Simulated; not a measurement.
We look at the reaction energy. Reaction: B (R-3m) + 46 C (Pm-3n) → BC45 (P-4m2) + C (graphite). The sign is products less reactants.

BC45 (P-4m2), 46 atoms in the cell; this is a structure built by hand that this text hasn't matched to a measured one, k-point mesh 5×5×5 on the run's own vectors.
```yaml
crystal:
  lattice:
    - [6.71430, 0.00000, 0.00000]
    - [0.00000, 6.67780, 0.00000]
    - [0.00000, 0.00000, 6.67780]
  atoms:
    - { symbol: B, position: [0.25000, 0.00000, 0.50000] }
    - { symbol: C, position: [0.75000, 0.00000, 0.50000] }
    - { symbol: C, position: [0.49983, 0.24971, 0.00000] }
    - { symbol: C, position: [0.49983, 0.75029, 0.00000] }
    - { symbol: C, position: [0.00017, 0.50000, 0.25029] }
    - { symbol: C, position: [0.00017, 0.50000, 0.74971] }
    - { symbol: C, position: [0.18298, 0.18446, 0.18369] }
    - { symbol: C, position: [0.81450, 0.81471, 0.18357] }
    - { symbol: C, position: [0.81450, 0.18529, 0.81643] }
    - { symbol: C, position: [0.18298, 0.81554, 0.81631] }
    - { symbol: C, position: [0.68550, 0.68357, 0.31471] }
    - { symbol: C, position: [0.31702, 0.31631, 0.31554] }
    - { symbol: C, position: [0.68550, 0.31643, 0.68529] }
    - { symbol: C, position: [0.31702, 0.68369, 0.68446] }
    - { symbol: C, position: [0.81450, 0.81471, 0.81643] }
    - { symbol: C, position: [0.18298, 0.18446, 0.81631] }
    - { symbol: C, position: [0.18298, 0.81554, 0.18369] }
    - { symbol: C, position: [0.81450, 0.18529, 0.18357] }
    - { symbol: C, position: [0.31702, 0.31631, 0.68446] }
    - { symbol: C, position: [0.68550, 0.68357, 0.68529] }
    - { symbol: C, position: [0.31702, 0.68369, 0.31554] }
    - { symbol: C, position: [0.68550, 0.31643, 0.31471] }
    - { symbol: C, position: [0.99901, 0.30662, 0.11828] }
    - { symbol: C, position: [0.99901, 0.69338, 0.11828] }
    - { symbol: C, position: [0.99901, 0.30662, 0.88172] }
    - { symbol: C, position: [0.99901, 0.69338, 0.88172] }
    - { symbol: C, position: [0.11007, 0.00000, 0.29843] }
    - { symbol: C, position: [0.11007, 0.00000, 0.70157] }
    - { symbol: C, position: [0.87978, 0.00000, 0.30278] }
    - { symbol: C, position: [0.87978, 0.00000, 0.69722] }
    - { symbol: C, position: [0.30644, 0.11869, 0.00000] }
    - { symbol: C, position: [0.69353, 0.11883, 0.00000] }
    - { symbol: C, position: [0.30644, 0.88131, 0.00000] }
    - { symbol: C, position: [0.69353, 0.88117, 0.00000] }
    - { symbol: C, position: [0.80647, 0.50000, 0.38117] }
    - { symbol: C, position: [0.19356, 0.50000, 0.38131] }
    - { symbol: C, position: [0.80647, 0.50000, 0.61883] }
    - { symbol: C, position: [0.19356, 0.50000, 0.61869] }
    - { symbol: C, position: [0.50099, 0.61828, 0.19338] }
    - { symbol: C, position: [0.50099, 0.61828, 0.80662] }
    - { symbol: C, position: [0.50099, 0.38172, 0.19338] }
    - { symbol: C, position: [0.50099, 0.38172, 0.80662] }
    - { symbol: C, position: [0.62022, 0.80278, 0.50000] }
    - { symbol: C, position: [0.62022, 0.19722, 0.50000] }
    - { symbol: C, position: [0.38993, 0.79843, 0.50000] }
    - { symbol: C, position: [0.38993, 0.20157, 0.50000] }
```

C (graphite, P6₃/mmc), 4 atoms in the cell, k-point mesh 18×18×6 on the run's own vectors. Conventional cell: a = 2.465 Å, b = 2.465 Å, c = 6.742 Å, α = 90.00°, β = 90.00°, γ = 120.00°.

B (R-3m), 12 atoms in the cell, k-point mesh 8×8×8 on the run's own vectors. Conventional cell: a = b = 4.861 Å, c = 12.462 Å, α = β = 90.00°, γ = 120.00°.

C (Pm-3n), 46 atoms in the cell; this is a structure built by hand that this text hasn't matched to a measured one, k-point mesh 5×5×5 on the run's own vectors.
```xyz
46
Lattice="6.6716 0.0000 0.0000 0.0000 6.6716 0.0000 0.0000 0.0000 6.6716" Properties=species:S:1:pos:R:3 pbc="T T T"
C      1.6679     0.0000     3.3358
C      5.0037     0.0000     3.3358
C      3.3358     1.6679     0.0000
C      3.3358     5.0037     0.0000
C      0.0000     3.3358     1.6679
C      0.0000     3.3358     5.0037
C      1.2309     1.2309     1.2309
C      5.4407     5.4407     1.2309
C      5.4407     1.2309     5.4407
C      1.2309     5.4407     5.4407
C      4.5667     4.5667     2.1049
C      2.1049     2.1049     2.1049
C      4.5667     2.1049     4.5667
C      2.1049     4.5667     4.5667
C      5.4407     5.4407     5.4407
C      1.2309     1.2309     5.4407
C      1.2309     5.4407     1.2309
C      5.4407     1.2309     1.2309
C      2.1049     2.1049     4.5667
C      4.5667     4.5667     4.5667
C      2.1049     4.5667     2.1049
C      4.5667     2.1049     2.1049
C      0.0000     2.0401     0.7912
C      0.0000     4.6316     0.7912
C      0.0000     2.0401     5.8804
C      0.0000     4.6316     5.8804
C      0.7912     0.0000     2.0401
C      0.7912     0.0000     4.6316
C      5.8804     0.0000     2.0401
C      5.8804     0.0000     4.6316
C      2.0401     0.7912     0.0000
C      4.6316     0.7912     0.0000
C      2.0401     5.8804     0.0000
C      4.6316     5.8804     0.0000
C      5.3759     3.3358     2.5446
C      1.2958     3.3358     2.5446
C      5.3759     3.3358     4.1270
C      1.2958     3.3358     4.1270
C      3.3358     4.1270     1.2958
C      3.3358     4.1270     5.3759
C      3.3358     2.5446     1.2958
C      3.3358     2.5446     5.3759
C      4.1270     5.3759     3.3358
C      4.1270     1.2958     3.3358
C      2.5446     5.3759     3.3358
C      2.5446     1.2958     3.3358
```

Computed with an electronic-structure code (plane waves, PAW), the program's default PAW set, cutoff 420 eV, 500 eV for r2SCAN. The structures are at rest with PBE+D3(BJ); other levels are single points on them. Neutral cells; Fermi-Dirac smearing of at most 0.05 eV in the solids, energies taken to zero width. The lattices are those relaxed with PBE+D3(BJ), so at other levels the solids can be strained, which adds to the spread. Larger cells are relaxed from a start prepared with the learned potential CHGNet, on a coarser mesh till forces fall under 0.03 eV/Å, which some starts already meet. A dispersion term (D3(BJ), or D4 for r2SCAN) was computed beside these levels and is taken off wherever the name lacks it. No zero-point or thermal terms. The structures are the rest points that the relaxations reached, not proven lowest.

**Question.** What value does r2SCAN+D4 give?

**Answer.** 1.65 eV, for B (R-3m) + 46 C (Pm-3n) → BC45 (P-4m2) + C (graphite).

**Question.** How does the value move with the functional?

**Answer.** 
```json
[
 {"Method": "PBE", "value (eV)": "1.55", "less r2SCAN+D4": "-0.10"},
 {"Method": "PBE+D3(BJ)", "value (eV)": "1.61", "less r2SCAN+D4": "-0.04"}
]
```

The levels shown span 0.10 eV, from PBE (1.55) to r2SCAN+D4 (1.65).

The program is a code for electronic structure.
